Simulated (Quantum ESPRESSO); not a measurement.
A self-consistent single point of Hf2Hg (I4mm, 3 atoms in the cell) with Quantum ESPRESSO

Computed with PBEsol, GBRV 1.5 ultrasoft (PBESOL) pseudopotentials (plane waves; Quantum ESPRESSO).

Input:

```fortran
&control
    calculation = 'scf'
    prefix = 'run'
    outdir = './tmp/'
    pseudo_dir = './'
    tprnfor = .true.
    tstress = .true.
/
&system
    ibrav = 0
    nat = 3
    ntyp = 2
    ecutwfc = 40
    ecutrho = 320
    occupations = 'smearing'
    smearing = 'fermi-dirac'
    degauss = 0.0073499
/
&electrons
    conv_thr = 1.0d-10
/
ATOMIC_SPECIES
Hf   178.4900  hf_pbesol_v1.uspp.F.UPF
Hg   200.5920  hg_pbesol_v1.uspp.F.UPF
ATOMIC_POSITIONS angstrom
Hf    0.0000000000    0.0000000000    7.7513625516
Hf    0.0000000000    0.0000000000    3.8669356410
Hg    0.0000000000    0.0000000000    0.0000000000
K_POINTS automatic
6 6 6  0 0 0
CELL_PARAMETERS angstrom
  -1.6600450000     1.6600450000     5.7841500000
   1.6600450000    -1.6600450000     5.7841500000
   1.6600450000     1.6600450000    -5.7841500000
```

Output (repeated stretches shortened):

```
     Message from routine setup:
     using ibrav=0 with symmetry is DISCOURAGED, use correct ibrav instead
     G-vector sticks info
     --------------------
     sticks:   dense  smooth     PW     G-vecs:    dense   smooth      PW
     Sum        2471    1229    461                41575    14701    3395

     bravais-lattice index     =            0
     lattice parameter (alat)  =      11.7965  a.u.
     unit-cell volume          =     430.2648 (a.u.)^3
     number of atoms/cell      =            3
     number of atomic types    =            2
     number of electrons       =        36.00
     number of Kohn-Sham states=           22
     kinetic-energy cutoff     =      40.0000  Ry
     charge density cutoff     =     320.0000  Ry
     scf convergence threshold =      1.0E-10
     mixing beta               =       0.7000
     number of iterations used =            8  plain     mixing
     Exchange-correlation= SLA  PW   PSX  PSC
                           (   1   4  10   8   0   0   0)

     crystal axes: (cart. coord. in units of alat)
               a(1) = (  -0.265929   0.265929   0.926587 )
               a(2) = (   0.265929  -0.265929   0.926587 )
               a(3) = (   0.265929   0.265929  -0.926587 )

     reciprocal axes: (cart. coord. in units 2 pi/alat)
               b(1) = (  0.000000  1.880198  0.539615 )
               b(2) = (  1.880198  0.000000  0.539615 )
               b(3) = (  1.880198  1.880198  0.000000 )

     ./hf_pbesol_v1.uspp.F.UPF
     Pseudo is Ultrasoft + core correction, Zval = 12.0
     Using radial grid of  921 points,  8 beta functions with:
     Q(r) pseudized with  6 coefficients,  rinner =    1.200   1.200   1.200
                                                       1.200   1.200   1.200
                                                       1.200

     ./hg_pbesol_v1.uspp.F.UPF
     Pseudo is Ultrasoft + core correction, Zval = 12.0
     Using radial grid of  985 points,  6 beta functions with:
     Q(r) pseudized with  8 coefficients,  rinner =    2.000   2.000   2.000
                                                       2.000   2.000

     atomic species   valence    mass     pseudopotential
     Hf               12.00   178.49000     Hf( 1.00)
     Hg               12.00   200.59200     Hg( 1.00)

      8 Sym. Ops. (no inversion) found

   Cartesian axes

     site n.     atom                  positions (alat units)
         1        Hf     tau(   1) = (   0.0000000   0.0000000   1.2417227  )
         2        Hf     tau(   2) = (   0.0000000   0.0000000   0.6194603  )
         3        Hg     tau(   3) = (   0.0000000   0.0000000   0.0000000  )

     number of k points=    30  Fermi-Dirac smearing, width (Ry)=  0.0073
                       cart. coord. in units 2pi/alat
        k(    1) = (   0.0000000   0.0000000   0.0000000), wk =   0.0092593
        k(    2) = (   0.3133663   0.3133663   0.0000000), wk =   0.0370370
        k(    3) = (   0.6267327   0.6267327   0.0000000), wk =   0.0370370
   [... 27 lines left out ...]

     Dense  grid:    41575 G-vectors     FFT dimensions: (  72,  72,  72)

     Smooth grid:    14701 G-vectors     FFT dimensions: (  48,  48,  48)

     Initial potential from superposition of free atoms

     starting charge      31.9999, renormalised to      36.0000

     negative rho (up, down):  2.418E-01 0.000E+00

     Self-consistent Calculation

     iteration #  1     ecut=    40.00 Ry     beta= 0.70
     Davidson diagonalization with overlap
     ethr =  1.00E-02,  avg # of iterations =  2.4

     negative rho (up, down):  2.114E-01 0.000E+00

     total energy              =    -401.37014573 Ry
     estimated scf accuracy    <      32.39535947 Ry

     iteration #  2     ecut=    40.00 Ry     beta= 0.70
     Davidson diagonalization with overlap
     ethr =  1.00E-02,  avg # of iterations =  6.4

     negative rho (up, down):  2.059E-01 0.000E+00

     total energy              =    -414.26586373 Ry
     estimated scf accuracy    <     123.34888179 Ry

     iteration #  3     ecut=    40.00 Ry     beta= 0.70
     Davidson diagonalization with overlap
     ethr =  1.00E-02,  avg # of iterations =  5.3

     negative rho (up, down):  2.142E-01 0.000E+00

     total energy              =    -424.08933152 Ry
     estimated scf accuracy    <       8.64935619 Ry

   [... 10 blocks of this kind left out ...]

     iteration # 14     ecut=    40.00 Ry     beta= 0.70
     Davidson diagonalization with overlap
     ethr =  2.23E-10,  avg # of iterations =  4.2

     negative rho (up, down):  2.252E-01 0.000E+00

     total energy              =    -424.63796957 Ry
     estimated scf accuracy    <          1.4E-09 Ry

     iteration # 15     ecut=    40.00 Ry     beta= 0.70
     Davidson diagonalization with overlap
     ethr =  3.93E-12,  avg # of iterations =  4.2

     negative rho (up, down):  2.252E-01 0.000E+00

     End of self-consistent calculation

          k = 0.0000 0.0000 0.0000 (  1827 PWs)   bands (ev):

   -47.2715 -47.1951 -16.1678 -15.8825 -15.8825 -15.7156 -15.5955 -15.5955
     5.8213   6.6405   6.9452   7.4845   7.4845   7.7643  10.9652  12.4518
    12.8534  15.8537  16.5747  16.5747  16.6194  17.5122

          k = 0.3134 0.3134 0.0000 (  1833 PWs)   bands (ev):

   -47.2572 -47.1985 -16.1554 -15.9656 -15.9625 -15.6984 -15.6437 -15.6392
     6.7580   6.9430   7.1730   7.2895   7.3329   7.5690  11.9266  12.4181
    13.4177  15.3309  15.4788  15.9242  16.3464  17.1585

   [... 28 blocks of this kind left out ...]

     the Fermi energy is    14.8747 ev

!    total energy              =    -424.63796957 Ry
     estimated scf accuracy    <          6.8E-11 Ry
     smearing contrib. (-TS)   =      -0.00461709 Ry
     internal energy E=F+TS    =    -424.63335249 Ry

     The total energy is F=E-TS. E is the sum of the following terms:
     one-electron contribution =     -37.96914988 Ry
     hartree contribution      =      40.94728739 Ry
     xc contribution           =    -189.28494588 Ry
     ewald contribution        =    -238.32654412 Ry

     convergence has been achieved in  15 iterations

     negative rho (up, down):  2.252E-01 0.000E+00

     Forces acting on atoms (cartesian axes, Ry/au):

     atom    1 type  1   force =     0.00000000    0.00000000   -0.02344051
     atom    2 type  1   force =     0.00000000    0.00000000    0.01881237
     atom    3 type  2   force =     0.00000000    0.00000000    0.00462814

     Total force =     0.030410     Total SCF correction =     0.000040

     negative rho (up, down):  2.252E-01 0.000E+00
          total   stress  (Ry/bohr**3)                   (kbar)     P=      -14.95
  -0.00012147   0.00000000  -0.00000000          -17.87        0.00       -0.00
  -0.00000000  -0.00012147  -0.00000000           -0.00      -17.87       -0.00
  -0.00000000  -0.00000000  -0.00006196           -0.00       -0.00       -9.12

   JOB DONE.
```

The run converged in 15 iterations.

The starting cell comes from a database of computed structures (which also holds hypothetical and non-ambient phases and stackings), without a prior relaxation at this level. Its lattice was rescaled by up to half a per cent. One atom was moved a little off its site on purpose.

Cost on one core of a shared machine: roughly 2 min.
